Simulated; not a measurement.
# A computed series for AgCl: pressure series

The reference is AgCl in the rock salt structure (space group Fm-3m, No. 225).

```
AgCl
1.0
    0.00000     2.80575     2.80575
    2.80575     0.00000     2.80575
    2.80575     2.80575     0.00000
Ag Cl
1 1
Direct
  0.00000   0.00000   0.00000
  0.50000   0.50000   0.50000
```

Cell and atoms are relaxed at each pressure.

All numbers come from PBE/PAW, without spin-orbit coupling.

```
P (GPa)  V (Å³/atom)
-------  -----------
-2.00         23.339
-1.01         22.666
0.90          21.645
2.09          21.129
4.50          20.273
9.00          19.085
14.99         17.952
22.51         16.919
30.00         16.137
```

A third-order Birch–Murnaghan fit to these points gives V₀ = 22.09 Å³/atom, B₀ = 42 GPa and B₀′ = 5.2. At pressure 30 GPa the volume is 73.1 % of V₀.

Load acts through the strain it causes; cell and atoms are relaxed under it. Whether these cells are dynamically stable was not tested. No other phases were tried under pressure.
